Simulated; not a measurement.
We look at the energy of the reaction as written. Reaction: 5/13 cell B → cell A. The sign is products less reactants.

Cell A: a slab of composition Na20Cl20 built on NaCl (rock salt, Fm-3m) (100), with 20 atoms on that crystal's sites, 40 atoms, square cell of 9.01 Å (81.1 Å²), symmetry P42₁2 within 0.02 Å, 9.7 Å thick under 15 Å of vacuum, in-plane vectors held at the crystal's; planes from bottom to top: Na5Cl5 × 4, in two parts with no bond between them, 3.6 Å apart at the widest and twisted against each other about the surface normal; spin state with PBE: run without spin, k-point mesh 3×3×1.
```xyz
40
Lattice="9.0058 0.0000 0.0000 0.0000 9.0058 0.0000 0.0000 0.0000 24.7256" Properties=species:S:1:pos:R:3 pbc="T T T"
Na     0.0000     0.0000     7.7088
Cl     2.6949     0.8916     7.5309
Cl     0.0000     0.0000    10.5749
Na     2.7005     0.8957    10.3210
Na     1.8159     3.6141     7.6919
Cl     4.5029     4.5029     7.5768
Cl     1.8041     3.6122    10.4797
Na     4.5029     4.5029    10.4700
Na     3.6141     7.1898     7.6919
Cl     6.3109     8.1142     7.5309
Cl     3.6122     7.2016    10.4797
Na     6.3053     8.1101    10.3210
Na     5.3916     1.8159     7.6919
Cl     8.1142     2.6949     7.5309
Cl     5.3936     1.8041    10.4797
Na     8.1101     2.7005    10.3210
Na     7.1898     5.3916     7.6919
Cl     0.8916     6.3109     7.5309
Cl     7.2016     5.3936    10.4797
Na     0.8957     6.3053    10.3210
Na     1.8024     5.3985    14.4046
Cl     4.5029     4.5029    14.1506
Cl     1.8080     5.3945    17.1947
Na     4.5029     4.5029    17.0168
Na     5.3985     7.2033    14.4046
Cl     8.1150     6.3070    14.2458
Cl     5.3945     7.1978    17.1947
Na     8.1170     6.3188    17.0337
Na     0.0000     0.0000    14.2555
Cl     2.6988     8.1150    14.2458
Cl     0.0000     0.0000    17.1488
Na     2.6869     8.1170    17.0337
Na     3.6072     1.8024    14.4046
Cl     6.3070     0.8907    14.2458
Cl     3.6113     1.8080    17.1947
Na     6.3188     0.8887    17.0337
Na     7.2033     3.6072    14.4046
Cl     0.8907     2.6988    14.2458
Cl     7.1978     3.6113    17.1947
Na     0.8887     2.6869    17.0337
```

Cell B: a slab of composition Na52Cl52 built on NaCl (rock salt, Fm-3m) (100), with 52 atoms on that crystal's sites, 104 atoms, square cell of 14.52 Å (210.9 Å²), symmetry P42₁2 within 0.02 Å, 9.5 Å thick under 15 Å of vacuum, in-plane vectors held at the crystal's; planes from bottom to top: Na13Cl13 × 4, in two parts with no bond between them, 3.1 Å apart at the widest and twisted against each other about the surface normal, by another angle than in cell A; spin state with PBE: run without spin, k-point mesh 2×2×1.
```xyz
104
Lattice="14.5214 0.0000 0.0000 0.0000 14.5214 0.0000 0.0000 0.0000 24.7256" Properties=species:S:1:pos:R:3 pbc="T T T"
Na     1.1084     8.9540     7.7590
Cl     3.9282     9.5021     7.6519
Cl     1.0679     8.9497    10.5105
Na     3.9123     9.5329    10.4454
Na     3.3339    12.2782     7.8075
Cl     6.1493    12.8209     7.5938
Cl     3.3420    12.2350    10.5920
Na     6.1796    12.8344    10.3596
Na     0.0000     0.0000     7.8945
Cl     2.7692     0.5349     7.7029
Cl     0.0000     0.0000    10.8095
Na     2.8193     0.4835    10.5434
Na     2.2431     3.3339     7.8075
Cl     5.0193     3.9282     7.6519
Cl     2.2864     3.3420    10.5920
Na     4.9885     3.9123    10.4454
Na     4.4901     6.7268     7.8477
Cl     7.2607     7.2607     7.8095
Cl     4.4352     6.7913    10.6731
Na     7.2607     7.2607    10.7524
Na     6.7268    10.0312     7.8477
Cl     9.5021    10.5931     7.6519
Cl     6.7913    10.0862    10.6731
Na     9.5329    10.6091    10.4454
Na     8.9540    13.4130     7.7590
Cl    11.7521    13.9865     7.7029
Cl     8.9497    13.4535    10.5105
Na    11.7020    14.0379    10.5434
Na     5.5673     1.1084     7.7590
Cl     8.3721     1.7005     7.5938
Cl     5.5717     1.0679    10.5105
Na     8.3418     1.6870    10.3596
Na     7.7946     4.4901     7.8477
Cl    10.5931     5.0193     7.6519
Cl     7.7301     4.4352    10.6731
Na    10.6091     4.9885    10.4454
Na    10.0312     7.7946     7.8477
Cl    12.8209     8.3721     7.5938
Cl    10.0862     7.7301    10.6731
Na    12.8344     8.3418    10.3596
Na    12.2782    11.1874     7.8075
Cl     0.5349    11.7521     7.7029
Cl    12.2350    11.1793    10.5920
Na     0.4835    11.7020    10.5434
Na    11.1874     2.2431     7.8075
Cl    13.9865     2.7692     7.7029
Cl    11.1793     2.2864    10.5920
Na    14.0379     2.8193    10.5434
Na    13.4130     5.5673     7.7590
Cl     1.7005     6.1493     7.5938
Cl    13.4535     5.5717    10.5105
Na     1.6870     6.1796    10.3596
Na     2.2722    11.1730    14.2802
Cl     4.9743    10.6027    14.1336
Cl     2.2414    11.1889    17.0736
Na     5.0175    10.5946    16.9181
Na     5.5737    13.4403    14.3660
Cl     8.3286    12.8323    14.2151
Cl     5.5602    13.4100    17.1318
Na     8.3691    12.8280    16.9666
Na     1.0811     5.5737    14.3660
Cl     3.9186     4.9743    14.1336
Cl     1.1114     5.5602    17.1318
Na     3.9267     5.0175    16.9181
Na     4.4414     7.7442    14.1822
Cl     7.2607     7.2607    13.9160
Cl     4.4914     7.7955    17.0227
Na     7.2607     7.2607    16.8311
Na     7.7442    10.0800    14.1822
Cl    10.6027     9.5471    14.1336
Cl     7.7955    10.0299    17.0227
Na    10.5946     9.5038    16.9181
Na    11.1730    12.2492    14.2802
Cl    14.0520    11.6958    14.0524
Cl    11.1889    12.2800    17.0736
Na    13.9875    11.7508    16.8778
Na     0.0000     0.0000    13.9732
Cl     2.8255    14.0520    14.0524
Cl     0.0000     0.0000    16.9161
Na     2.7706    13.9875    16.8778
Na     3.3484     2.2722    14.2802
Cl     6.1928     1.6890    14.2151
Cl     3.3324     2.2414    17.0736
Na     6.1523     1.6933    16.9666
Na     6.7772     4.4414    14.1822
Cl     9.5471     3.9186    14.1336
Cl     6.7258     4.4914    17.0227
Na     9.5038     3.9267    16.9181
Na    10.0800     6.7772    14.1822
Cl    12.8323     6.1928    14.2151
Cl    10.0299     6.7258    17.0227
Na    12.8280     6.1523    16.9666
Na    13.4403     8.9476    14.3660
Cl     1.6890     8.3286    14.2151
Cl    13.4100     8.9612    17.1318
Na     1.6933     8.3691    16.9666
Na     8.9476     1.0811    14.3660
Cl    11.6958     0.4694    14.0524
Cl     8.9612     1.1114    17.1318
Na    11.7508     0.5339    16.8778
Na    12.2492     3.3484    14.2802
Cl     0.4694     2.8255    14.0524
Cl    12.2800     3.3324    17.0736
Na     0.5339     2.7706    16.8778
```

Plane-wave PAW calculations with the program, its default PAW set, cutoff 420 eV, 500 eV for r2SCAN. The structures are at rest with PBE, within the held lattices; other levels are single points on them. HSE06 runs on coarser k-point meshes, mended by the PBE difference between the two meshes. Neutral cells; Fermi-Dirac smearing of at most 0.05 eV in the solids, energies taken to zero width. The lattices are those relaxed with PBE or held as stated, so at other levels the solids can be strained, which adds to the spread. Larger cells are relaxed from a start prepared with the learned potential CHGNet, on a coarser mesh till forces fall under 0.03 eV/Å, which some starts already meet. A dispersion term (D3(BJ), or D4 for r2SCAN) was computed beside these levels and is taken off wherever the name lacks it. Nuclei at rest; no vibrational terms. No structure search was made; lower ones may exist. No correction for cell size. The cells' k-point meshes differ in density, so the last digit is unsettled. Cell A has symmetry P42₁2 within 0.02 Å and got no random move, so less symmetric positions, which may lie lower, weren't tried. Cell B has symmetry P42₁2 within 0.02 Å and got no random move, so less symmetric positions, which may lie lower, weren't tried.

Predict the value from r2SCAN.

0.10 eV, for 5/13 cell B → cell A.

What do the other levels give, and how wide is the spread?


| Level | value (eV) | less r2SCAN |
|---|---|---|
| PBE | 0.03 | -0.07 |
| HSE06 | 0.04 | -0.06 |

The levels shown span 0.07 eV, and all of them put cell A higher.
